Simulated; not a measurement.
Consider this model of liquid or glassy (it is in mid-quench) Si₁₀₈Ge₃₆. The frame is taken from the quench, at a set temperature of 1232 K (mean kinetic temperature of the ramp that ends there 1299 K), run with the CHGNet potential and a short-range wall. The volume is set by the preparation, not predicted. It is a model cell: composition and starting density were chosen by hand, and all elements were melted together. Levels lie close to the Fermi energy in this frame, and no moments were tried. The stretch lasted under a few ps.

```xyz
144
Lattice="14.3906 0.0000 0.0000 0.0000 14.3906 0.0000 0.0000 0.0000 14.3906" Properties=species:S:1:pos:R:3 pbc="T T T"
Si    11.5961    13.8401    13.8085
Si    12.7147    12.1782     5.8864
Si     5.1927     1.5044     7.0277
Si     3.3412     0.4620    10.9067
Si     0.9358     5.9453     9.6585
Si     4.6412     8.8233     5.3994
Si     9.9331    12.3657    14.3616
Si     5.9639     5.4214     9.4753
Si    11.5078    10.5977     0.7199
Si    13.7080    12.3362    11.0274
Si     7.4595     3.5430    13.7395
Si     0.3652     4.1161     3.3527
Si    11.9253     0.1734     7.0354
Si    12.8433     1.0342     4.0520
Si     4.4071     3.4666     3.5266
Si    13.8376     1.4385    13.4189
Si    13.2547    11.7758     2.2793
Si     0.2370     0.0897     5.8592
Si    14.0381     3.7394     9.4092
Si     7.4818    14.0978    10.8272
Si    13.0565     6.2252     2.2882
Si    12.6603     8.4385     5.4301
Si     7.7028    10.8633     0.0438
Si     8.1290     3.0992    11.2369
Si     3.0914     0.3451     3.8929
Si     2.5940     7.3852    12.1726
Si     4.0041     1.8575     8.9822
Si     3.6279    11.2302     1.5676
Si     4.5398     6.4416     7.7519
Si     2.6591    11.2147    13.7602
Si     0.9545     5.3645     5.5070
Si    14.3536     4.3677     1.1118
Si    10.4250    10.3986     5.1991
Si     1.3676     1.6773     4.7956
Si    12.4134     5.0739     4.3070
Si    12.7022     7.2479    10.8435
Si     4.2659     9.0367    11.4679
Si     9.4735     7.2373     1.1744
Si     1.7404    11.5655     8.2838
Si    13.7362    14.1395     2.3251
Si     9.8324    10.1301     8.1229
Si     7.6549     2.0802     4.5290
Si    13.8401     6.8478     4.4872
Si     8.4107     6.8569     6.2283
Si     2.7536     3.1984     7.7078
Si    11.9774    14.2681    10.3602
Si     9.9145    10.5525     2.6557
Si     2.4849     5.1962     3.5401
Si     8.3785     6.5452     9.0700
Si     3.3019     4.9651    11.7834
Si     8.7805     1.9681     6.7554
Si     8.0264     8.8325     8.2806
Si     8.0994     1.4584     8.9091
Si    12.5145     5.3976     9.4983
Si     2.6308    12.1537     3.4569
Si     3.3506     7.2811     3.9500
Si     9.5027    12.4928     3.8967
Si     1.5579     2.0701    10.1259
Si     2.3578     9.6333     6.9346
Si    13.5264     9.5996     8.0210
Si     0.7872    10.7221     3.6550
Si    13.6092    12.1778    13.5351
Si    13.6343     4.4442    12.9571
Si     6.5909     4.4345     3.7456
Si    10.4322     3.3212     8.7371
Si     1.5902    12.2548     5.8634
Si     8.7222     9.1247     6.0133
Si     8.5909     6.2246    12.0354
Si     2.4968     0.6709     1.3422
Si     0.3979     1.7555     1.1882
Si     6.3946     1.4383    14.1886
Si     7.8714    12.4662     1.9326
Si    12.1761     9.9075     3.3091
Si     8.6522     8.5413    13.5305
Si    13.4627     8.2583    12.9789
Si     5.6747     3.2710    10.1457
Si     2.0634     9.0150     0.5175
Si    11.6836    10.1286    10.3517
Si     3.8892    12.7577     9.9178
Si    12.4740     1.6295     8.7600
Si    11.8372     5.9885    12.9805
Si    11.9538    12.9805     3.9877
Si     4.3023    13.2561     0.9339
Si     6.3116     8.2733    10.1297
Si    12.4774     1.1391     0.9769
Si     2.9917     0.3497    13.2224
Si    11.5612     7.0823     0.6370
Si     1.3504    12.7734     0.7432
Si     6.0143    12.4338     9.1724
Si     0.0466    10.2079     5.8367
Si     3.0975     5.1817     9.4790
Si     0.5047     3.4169     7.1493
Si     1.1543     6.8843    13.8234
Si    10.5844     6.0446     6.9598
Si     3.8288    11.1152     6.1536
Si    14.1560     8.4241     1.5911
Si     6.0780     7.0108     0.6372
Si     6.7535     8.0248    12.3485
Si     4.8321     5.8376    13.5612
Si     4.0932    11.4714    11.9214
Si     0.8622    13.8528    12.8471
Si     3.4279     2.6673     5.5175
Si     3.1021     6.4369     1.4099
Si     1.8008     8.8170     2.7776
Si     4.6204     1.9174    12.5450
Si     6.2930    10.1610     4.4333
Si     0.1263     0.4417     8.3052
Si     6.4125     4.9611    11.8267
Ge     5.5762    10.2335     8.0618
Ge     6.0854     6.4634     5.5620
Ge     7.8535     9.0789     2.7157
Ge    10.5279     1.7630    12.6543
Ge     2.0624    13.7647     8.0821
Ge     8.3748     0.2974    13.0786
Ge     9.8907     5.7465     4.2159
Ge     0.8930     8.8507    11.0732
Ge     7.9086     5.5552     0.4839
Ge     2.9107     8.4418     9.0592
Ge     7.3278    10.1996    10.7390
Ge    13.2970     3.2135     5.4050
Ge     5.7975    12.1937     2.9606
Ge     9.0564     3.6938     2.8817
Ge    13.0068     1.8940    11.2928
Ge    11.6405     3.1480     2.7533
Ge     5.5953     6.3131     3.0983
Ge    10.4234     3.7989     6.2278
Ge    12.4662    10.3349    12.8384
Ge    10.7003    12.0784     9.0600
Ge     4.8370     1.7007     2.2021
Ge    10.1509     7.9766     9.8535
Ge     6.5460     3.6438     6.3374
Ge    10.2053     4.8697    10.5226
Ge     3.2806     5.3216     6.3288
Ge     6.9706    12.2592    12.7617
Ge     7.7459    11.3650     5.7070
Ge    13.3311    12.6405     8.4730
Ge    10.2995     0.5780     3.0096
Ge     9.5694    11.0617    12.0373
Ge     4.4032     3.4253     0.1458
Ge     7.1828    13.8321     7.6344
Ge     5.9389    14.2722     5.5567
Ge    11.7273     8.3195     7.5517
Ge     1.5814    11.0925    10.7016
Ge     1.3418     3.8088    12.9184
```

Level of theory: PBE, scalar-relativistic without spin-orbit coupling (plane waves to 420 eV, PAW). Sampling: the zone centre alone; Fermi-Dirac width 0.1 eV; no spin polarisation. One k-point is coarse where levels lie close to the Fermi energy, as here: forces can move by some tenths of an eV/Å on a denser mesh.

### Question
What static pressure (without the ions' kinetic part) does the frame have on this sampling and cutoff?

### Answer
0.23 GPa

### Question
What forces act on the atoms?

### Answer

```
atom      Fx     Fy     Fz
-----  -----  -----  -----
Si1     0.96   0.79  -0.38
Si2     0.53  -0.46   1.78
Si3    -0.23   1.02  -0.27
Si4     0.09   0.38  -1.05
Si5    -0.80   0.52   0.12
Si6    -0.28  -0.33   0.43
Si7    -1.27  -0.58   0.33
Si8     0.22   1.32  -0.82
Si9    -0.02   0.28   0.83
Si10    0.17   0.60   0.28
Si11   -0.36  -0.49  -0.87
Si12    0.48  -0.94   1.14
Si13    0.20  -0.82  -1.03
Si14   -0.58  -0.13   0.69
Si15   -0.57   2.06   1.33
Si16    1.16  -0.11   0.10
Si17    0.33  -0.22  -0.32
Si18   -1.13  -1.66   0.93
Si19    0.64  -0.82  -0.30
Si20   -0.12  -0.33  -0.51
Si21    0.43  -0.02  -1.16
Si22   -0.41   2.01  -0.98
Si23    0.91  -1.17   1.37
Si24    0.12  -0.08  -0.10
Si25    0.03  -1.04  -0.90
Si26    1.01  -0.02  -1.00
Si27    0.70  -0.69   1.30
Si28    0.44  -1.47   0.41
Si29    1.45   1.97   1.96
Si30   -0.29  -0.36   0.49
Si31    0.02  -0.25   0.67
Si32   -0.32   0.05  -1.20
Si33    1.17   0.61  -0.30
Si34    0.54   1.57  -1.28
Si35   -1.80   0.33  -0.23
Si36   -0.34   0.56   0.59
Si37    0.20  -0.04  -0.17
Si38   -2.35   1.03   0.49
Si39   -0.42  -2.23   0.49
Si40    1.05  -0.16  -0.07
Si41    0.98  -0.57  -0.81
Si42    0.00  -0.46   0.20
Si43    1.31  -0.25  -0.54
Si44    0.64  -0.57  -0.02
Si45   -0.74   1.07   0.57
Si46   -0.49  -0.65   0.32
Si47   -0.35  -0.74  -0.09
Si48    0.72  -0.92  -0.91
Si49   -0.51  -0.74  -0.40
Si50   -0.17   0.27   0.38
Si51    0.11   0.60  -0.78
Si52   -1.86  -0.42   0.47
Si53   -0.29   0.23   1.17
Si54   -0.76   0.29  -0.42
Si55    0.17   1.31   0.87
Si56    0.13   1.45  -0.42
Si57   -0.49   0.31   0.22
Si58   -0.32  -0.18  -0.02
Si59   -1.56  -0.75   0.29
Si60    1.34   1.13   1.14
Si61   -0.91   0.35  -0.52
Si62    0.22   1.82   0.88
Si63   -2.24   0.49   0.63
Si64    0.89  -2.35   0.74
Si65    0.35  -1.29  -0.60
Si66    0.00   0.63  -0.36
Si67    0.02  -0.06  -0.45
Si68   -0.08   0.16   0.16
Si69    0.59  -0.61   0.22
Si70    0.37   0.83   0.12
Si71   -0.23   0.13   0.06
Si72    1.70   0.13  -0.59
Si73    0.31  -0.86   0.60
Si74    0.72   0.69   0.68
Si75    0.93  -1.88   0.27
Si76    0.19  -1.28   0.56
Si77    0.26  -0.15  -1.06
Si78    0.15  -0.05   0.05
Si79   -0.94   0.17   0.12
Si80   -0.77   1.27   0.18
Si81   -0.15   0.27  -0.91
Si82   -0.97   0.91  -1.43
Si83    0.28   1.74  -0.87
Si84   -1.48  -1.78  -1.20
Si85   -1.96  -0.02   0.22
Si86    0.33  -0.30   1.68
Si87    2.34   0.21  -0.24
Si88   -0.44   0.06   0.09
Si89    1.16  -0.09   0.64
Si90    0.00   0.07   0.14
Si91    0.54  -0.40  -0.80
Si92   -0.15   0.24   0.77
Si93   -1.04  -0.05   1.59
Si94   -0.19   0.74   0.56
Si95    1.11   1.16  -0.77
Si96   -0.26   0.03   0.02
Si97   -0.15   1.40   0.92
Si98   -0.93  -0.38   0.91
Si99   -0.73  -1.04  -0.89
Si100   0.41  -0.78  -0.02
Si101  -0.81   0.20  -0.17
Si102   0.78  -0.42   0.02
Si103  -0.12   0.39  -0.36
Si104   0.31  -0.65   0.80
Si105   0.73   0.33  -0.31
Si106  -0.81  -0.67  -1.21
Si107  -1.57   1.77   0.15
Si108   0.32   0.18   0.59
Ge109  -0.05  -0.35  -0.29
Ge110  -0.06   0.02   1.04
Ge111   0.42  -0.32  -0.72
Ge112   0.22  -0.30  -0.09
Ge113   2.90   1.02  -0.63
Ge114   0.09  -0.41  -0.07
Ge115   0.03   0.07   0.23
Ge116  -0.57  -1.73  -0.24
Ge117   0.72  -0.48   0.09
Ge118   0.65  -0.70  -0.06
Ge119   0.85   2.28   0.59
Ge120  -0.71  -1.21   0.38
Ge121  -1.32  -0.10   0.30
Ge122  -0.81   0.01   0.00
Ge123  -0.07   0.97  -0.23
Ge124   0.52  -0.79  -0.59
Ge125  -1.25   2.27  -1.98
Ge126   0.22  -1.17  -0.29
Ge127  -1.28  -0.36  -0.79
Ge128   0.27   1.64   0.74
Ge129   0.37  -1.94  -1.38
Ge130   1.06   0.61   0.68
Ge131   0.21  -0.15   0.28
Ge132  -0.29  -0.09   0.80
Ge133  -1.25  -1.23  -1.61
Ge134  -0.85   0.70  -1.28
Ge135   0.92   1.58   1.29
Ge136  -0.08  -0.77  -0.25
Ge137   0.15  -0.05  -0.03
Ge138   0.00  -0.21  -0.03
Ge139  -0.22   0.46  -0.24
Ge140   0.65  -0.03  -0.03
Ge141   0.07  -0.48  -1.78
Ge142  -1.85  -1.12   0.57
Ge143   0.21   1.06  -0.08
Ge144   2.68  -1.01   0.06
```
(forces in eV/Å)
